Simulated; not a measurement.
## Response to strain in CsSnI3

The reference is CsSnI3 in the cubic perovskite structure (space group Pm-3m, No. 221; a = 6.271 Å). Axes: x, y, z lie along the cube axes.

Strains are applied to the cell and any free atomic positions relax; under biaxial strain the out-of-plane vector relaxes too.

The values are results of PBE, PAW, 420 eV (scalar-relativistic without spin-orbit coupling), earlier PAW set, not measurements.

```json
[
 {"change": "base", "band gap": "0.45 eV", "gap character": "direct at R", "volume per atom": "49.33 Å³"},
 {"change": "biaxial strain +1.25 %, plane normal [110], relaxed out of plane", "band gap": "0.49 eV", "gap character": "direct at T", "volume per atom": "50.25 Å³"},
 {"change": "isotropic strain +5.36 %", "band gap": "…", "gap character": "direct at R", "volume per atom": "57.69 Å³"},
 {"change": "uniaxial strain ε_yy = +2.47 %", "band gap": "0.45 eV", "gap character": "direct at A", "volume per atom": "50.55 Å³"}
]
```

Fill in the withheld entries from the trend.


- isotropic strain +5.36 %, band gap: 1.00 eV

With I present, leaving out spin-orbit coupling can change the band edges. Whether these cells are dynamically stable was not tested. Many cubic perovskites are stable only at high temperature; tilts and polar distortions were not tested. k-point labels follow each cell's own Brillouin zone.
